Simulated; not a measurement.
# Effect of biaxial strain −1.67 %, plane normal [111], relaxed out of plane on LiCl

Base system: LiCl in the rock salt structure (space group Fm-3m, No. 225; a = 5.1504 Å). Axes: x, y, z lie along the cube axes.

One thing is altered: compressive biaxial strain of 1.67 % in the plane normal to [111], as in epitaxy on a mismatched substrate; the out-of-plane cell vector and the atoms relax.

All numbers come from PBE (plane waves to 420 eV, PAW, spin-orbit coupling left out). Γ-centred 11×11×11 mesh, Fermi–Dirac width 0.05 eV.

- Space group: R-3m (No. 166) (base Fm-3m (No. 225))
- Shortest interatomic distance: 255.4 pm (base 257.5 pm)
- Energy relative to the base (free energy F): +2.3 meV/atom
- Pressure (mean of the normal stresses, compression positive): 8.7 kbar (base 0.0 kbar)
- Band gap: 6.35 eV (base 6.26 eV)
- Gap character: direct at Γ (base direct at Γ)
- Electron mass: 0.45 mₑ out of plane, 0.48 mₑ in plane (at Γ) (base 0.47 mₑ (at Γ))
- Valence-band top at Γ (three highest levels, from the VBM): 0.00, 0.00, -0.16 eV
- Valley order (the lowest conduction-band minima on the path, energy above the VBM, named in the base's zone): Γ 6.35 eV; L along [1-1-1] 6.66 eV; L along [111] 6.83 eV; X along [010] 7.78 eV (base Γ 6.26 eV; L along ⟨111⟩ 6.73 eV)
- Out-of-plane strain: +0.79 %
- Ratio −ε⊥/ε∥: 0.48

Final structure (turned so that z lies along the plane normal):

```xyz
2
Lattice="3.5810 0.0000 0.0000 1.7905 3.1013 0.0000 1.7905 -1.0338 2.9972" Properties=species:S:1:pos:R:3 pbc="T T T"
Li     0.0000     0.0000     0.0000
Cl     1.7905     1.0338     1.4986
```

Effective masses come from finite differences of ±0.01 Å⁻¹. No phonon test of stability was made. k-point labels follow each cell's own Brillouin zone.

The program is a quantum-chemistry and plane-wave code.
